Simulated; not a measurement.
For Ru (model structure, started from the fcc type, Fm-3m, No. 225, 1 atom in the cell), PBE-D3(BJ) (PAW) gives:

```
Property                    Value
-------------------  ------------
lattice parameter a       3.780 Å
cohesive energy      7.26 eV/atom
```

**Question.** What does r²SCAN+rVV10 (PAW) give for the same quantities?

**Answer.** 
- lattice constant a: 3.775 Å (drops by 0.1 %)
- cohesive energy: 6.57 eV/atom (drops by 0.69 eV/atom)

Changes are worked out from the printed values.

Unless a cell is named, each level is at its own relaxed cell (PBE-D3(BJ) 13.51, r²SCAN+rVV10 13.45 Å³/atom).

The program's density-functional and Hartree–Fock values are scalar-relativistic unless marked +SOC, with PAW data made under PBE.

A model structure was made by putting elements into a prototype or built by hand; it is no filed structure, need not be a known phase, and can be a saddle point held by its symmetry.
